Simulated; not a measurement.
The starting structures come from a database of crystals and need not be the phases stable at ambient conditions.

 Where the default PAW files enter, the runs use the earlier of the program's two default sets.

Evanescent states of LiScF4 (I4_1/a, not sure to be the ambient phase, 12 atoms a cell, 10.8 Å³ an atom, -5 GPa at this level) along the normal of (110)

These are r2SCAN (plane waves, PAW) values and carry that method's errors.

The gap is the functional's own. No spin-orbit coupling. Mid-gap values are interpolated on the energy grid.

Energies count from the valence-band top; κ is the least over a 6×6 mesh across the current.

```json
[
 {"E (eV)": "0.15", "κ (1/Å)": "0.347", "where": "Γ"},
 {"E (eV)": "0.47", "κ (1/Å)": "0.430", "where": "Γ"},
 {"E (eV)": "0.78", "κ (1/Å)": "0.488", "where": "Γ"},
 {"E (eV)": "1.08", "κ (1/Å)": "0.530", "where": "Γ"},
 {"E (eV)": "1.40", "κ (1/Å)": "0.563", "where": "Γ"},
 {"E (eV)": "1.71", "κ (1/Å)": "0.589", "where": "Γ"},
 {"E (eV)": "2.02", "κ (1/Å)": "0.609", "where": "Γ"},
 {"E (eV)": "2.33", "κ (1/Å)": "0.625", "where": "Γ"},
 {"E (eV)": "2.63", "κ (1/Å)": "0.636", "where": "Γ"},
 {"E (eV)": "2.94", "κ (1/Å)": "0.645", "where": "Γ"},
 {"E (eV)": "3.25", "κ (1/Å)": "0.650", "where": "Γ"},
 {"E (eV)": "3.56", "κ (1/Å)": "0.653", "where": "Γ"},
 {"E (eV)": "3.88", "κ (1/Å)": "0.653", "where": "Γ"},
 {"E (eV)": "4.18", "κ (1/Å)": "0.651", "where": "Γ"},
 {"E (eV)": "4.50", "κ (1/Å)": "0.647", "where": "Γ"},
 {"E (eV)": "4.80", "κ (1/Å)": "0.640", "where": "Γ"},
 {"E (eV)": "5.12", "κ (1/Å)": "0.632", "where": "Γ"},
 {"E (eV)": "5.42", "κ (1/Å)": "0.621", "where": "Γ"},
 {"E (eV)": "5.74", "κ (1/Å)": "0.607", "where": "Γ"},
 {"E (eV)": "6.04", "κ (1/Å)": "0.592", "where": "Γ"},
 {"E (eV)": "6.36", "κ (1/Å)": "0.573", "where": "Γ"},
 {"E (eV)": "6.67", "κ (1/Å)": "0.536", "where": "Γ"}
]
```

How thick must the barrier be to attenuate the transmission by 10^6 when the electrodes' Fermi level lies at 2.94 eV, and what attenuation does that film give at 1.71 eV?

d = 6 ln 10 / (2 × 0.645) = 10.7 Å. At 1.71 eV it gives 6 × 0.589/0.645 = 5.5 decades.
